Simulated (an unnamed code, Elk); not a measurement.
An Elk input for a self-consistent single point of TiAlPt (P6_3/mmc, 6 atoms in the cell) (DFT, LDA (PW92), all-electron FP-LAPW, Elk's shipped species files, default APW+lo basis):

```
tasks
  0

swidth
  0.00183747

maxscl
  100

avec
    8.3466365011    0.0000000771    0.0000000000
   -4.1733183174    7.2283992075    0.0000000000
    0.0000000000    0.0000000000   10.2190908614

sppath
  './'

atoms
  3
  'Ti.in'
  2
  0.0000000000  0.0000000000  0.0000000000    0.0 0.0 0.0
  0.0000000000  0.0000000000  0.5000000000    0.0 0.0 0.0
  'Al.in'
  2
  0.3333333333  0.6666666667  0.2500000000    0.0 0.0 0.0
  0.6666666667  0.3333333333  0.7500000000    0.0 0.0 0.0
  'Pt.in'
  2
  0.6666666667  0.3333333333  0.2500000000    0.0 0.0 0.0
  0.3333333333  0.6666666667  0.7500000000    0.0 0.0 0.0

ngridk
  6 6 4
```

Write the same calculation as an input for the unnamed code.

This is the input that was run; spellings and numerical settings could be chosen otherwise.

Unnamed-code input:
```yaml
# TiAlPt
crystal:
  lattice:
    - [4.41685000, 0.00000000, 0.00000000]
    - [-2.20842500, 3.82510400, 0.00000000]
    - [0.00000000, 0.00000000, 5.40771000]
  atoms:
    - { symbol: Ti, position_ang: [0.00000000, 0.00000000, 0.00000000] }
    - { symbol: Ti, position_ang: [0.00000000, 0.00000000, 2.70385500] }
    - { symbol: Al, position_ang: [-0.00000221, 2.55007061, 1.35192750] }
    - { symbol: Al, position_ang: [2.20842721, 1.27503339, 4.05578250] }
    - { symbol: Pt, position_ang: [2.20842721, 1.27503339, 1.35192750] }
    - { symbol: Pt, position_ang: [-0.00000221, 2.55007061, 4.05578250] }
basis:
  ecutwfc: 420.0
kpoints:
  mp_grid: { grid: [6, 6, 4] }
hamiltonian:
  xc: lda
  pseudopotentials: { paw: { folder: ./paw }, kind: paw }
scf:
  occupations: { method: fermi_dirac, width: 0.05 }
output:
  forces: true
  eigenvalues: true
  stress: true
```

Basis, cutoffs, solver keys and any potentials are the target program's own. This input uses DFT, LDA (PW92), plane waves, PAW files made with PBE. LDA parametrisations can differ slightly between programs.

The starting cell comes from a database of computed structures (which also holds hypothetical and non-ambient phases and stackings), without a prior relaxation at this level.
